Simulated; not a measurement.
Consider the following.

Host crystal: rock-salt TiN, a metal or without a clear band gap (PBE).

End structure of a 2x2 cell of the clean (100) surface of rock-salt TiN (cut with top plane N + Ti):

```yaml
crystal:
  lattice:
    - [6.00603, 0.00000, 0.00000]
    - [0.00000, 6.00603, 0.00000]
    - [0.00000, 0.00000, 25.50000]
  atoms:
    - { symbol: N, position: [0.00000, 0.00000, 0.37332] }
    - { symbol: N, position: [0.00000, 0.50000, 0.37332] }
    - { symbol: N, position: [0.50000, 0.00000, 0.37332] }
    - { symbol: N, position: [0.50000, 0.50000, 0.37332] }
    - { symbol: Ti, position: [0.25000, 0.25000, 0.37990] }
    - { symbol: Ti, position: [0.25000, 0.75000, 0.37990] }
    - { symbol: Ti, position: [0.75000, 0.25000, 0.37990] }
    - { symbol: Ti, position: [0.75000, 0.75000, 0.37990] }
    - { symbol: N, position: [0.25000, 0.25000, 0.45741] }
    - { symbol: N, position: [0.25000, 0.75000, 0.45741] }
    - { symbol: N, position: [0.75000, 0.25000, 0.45741] }
    - { symbol: N, position: [0.75000, 0.75000, 0.45741] }
    - { symbol: Ti, position: [0.00000, 0.00000, 0.45964] }
    - { symbol: Ti, position: [0.00000, 0.50000, 0.45964] }
    - { symbol: Ti, position: [0.50000, 0.00000, 0.45964] }
    - { symbol: Ti, position: [0.50000, 0.50000, 0.45964] }
    - { symbol: N, position: [0.00000, 0.00000, 0.54259] }
    - { symbol: N, position: [0.00000, 0.50000, 0.54259] }
    - { symbol: N, position: [0.50000, 0.00000, 0.54259] }
    - { symbol: N, position: [0.50000, 0.50000, 0.54259] }
    - { symbol: Ti, position: [0.25000, 0.25000, 0.54036] }
    - { symbol: Ti, position: [0.25000, 0.75000, 0.54036] }
    - { symbol: Ti, position: [0.75000, 0.25000, 0.54036] }
    - { symbol: Ti, position: [0.75000, 0.75000, 0.54036] }
    - { symbol: N, position: [0.25000, 0.25000, 0.62668] }
    - { symbol: N, position: [0.25000, 0.75000, 0.62668] }
    - { symbol: N, position: [0.75000, 0.25000, 0.62668] }
    - { symbol: N, position: [0.75000, 0.75000, 0.62668] }
    - { symbol: Ti, position: [0.00000, 0.00000, 0.62010] }
    - { symbol: Ti, position: [0.00000, 0.50000, 0.62010] }
    - { symbol: Ti, position: [0.50000, 0.00000, 0.62010] }
    - { symbol: Ti, position: [0.50000, 0.50000, 0.62010] }
```

Set-up: 32 atoms, 6.5 Å thick at the start (thin: gaps and levels are the slab's own); mesh 5x5x1; 0.1 eV smearing; dipole correction on; single point; on the structure that PBE left under its start's symmetry; no spin, no spin-orbit, no U.

Q: Predict the work function of the top face from r2SCAN, at the PBE geometry.

A: 2.72 eV
